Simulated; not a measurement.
For TaN3 (model structure, started from the ReO3 type, Pm-3m, No. 221, 4 atoms in the cell), PBEsol (plane waves, PAW) gives:

| Quantity | Result |
|---|---|
| lattice parameter a | 4.041 Å |
| bulk modulus B0 | 156 GPa |
| cohesive energy | 5.27 eV/atom |

What does r²SCAN (plane waves, PAW) give for the same quantities?


- lattice constant a: 4.053 Å (goes up by 0.3 %)
- bulk modulus: 160 GPa (rises by 2.6 %)
- cohesive energy: 4.49 eV/atom (decreases by 0.78 eV/atom)

Changes are worked out from the printed values.

Unless a cell is named, each level is at its own relaxed cell (PBEsol 16.50, r²SCAN 16.64 Å³/atom).

Levels without +SOC leave out spin–orbit coupling, which shifts energies and cells of such heavy elements.

Caveats: the bulk modulus is −V dP/dV from two relaxed cells at ±2 % in volume (PBEsol, r²SCAN). The program's density-functional and Hartree–Fock values are scalar-relativistic unless marked +SOC, with PAW data made under PBE.

A model structure was made by putting elements into a prototype or built by hand; it is no filed structure, need not be a known phase, and can be a saddle point held by its symmetry.
